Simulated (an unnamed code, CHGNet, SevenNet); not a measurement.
# Rutile RuO2: properties by level of theory

Reference values: lattice constant a 4.497 Å (measured, room temperature, no zero-point or thermal correction; as tabulated in Hiroi (2015), arXiv:1503.02262); lattice parameter c 3.105 Å (measured, room temperature, no zero-point or thermal correction; as tabulated in Hiroi (2015), arXiv:1503.02262).

```tsv
level (code)	lattice constant a (Å)	c axis length (Å)
CHGNet 0.3.0 (CHGNet)	4.518	3.163
SevenNet-0 (SevenNet)	4.548	3.134
PBE (unnamed code)	4.523	3.119
r²SCAN (unnamed code)	4.480	3.107
```

Differences from the reference values (errors of the level alone only where the reference is corrected to a static lattice):

| level | lattice constant a (%) | lattice parameter c (%) |
|---|---|---|
| CHGNet 0.3.0 | +0.47 | +1.87 |
| SevenNet-0 | +1.13 | +0.93 |
| PBE | +0.58 | +0.45 |
| r²SCAN | -0.38 | +0.06 |

Nearest: lattice constant a, not ranked (reference at room or unstated temperature); lattice parameter c, not ranked (reference at room or unstated temperature).

Machine-learned potentials (CHGNet 0.3.0, SevenNet-0) are trained on DFT data, which may include these solids.

The unnamed code's density-functional and Hartree–Fock values are scalar-relativistic unless marked +SOC, with PAW data made under PBE.

Differences are worked out from the printed values.

Static lattice: no zero-point or thermal effects.

The unnamed code is an electronic-structure program.
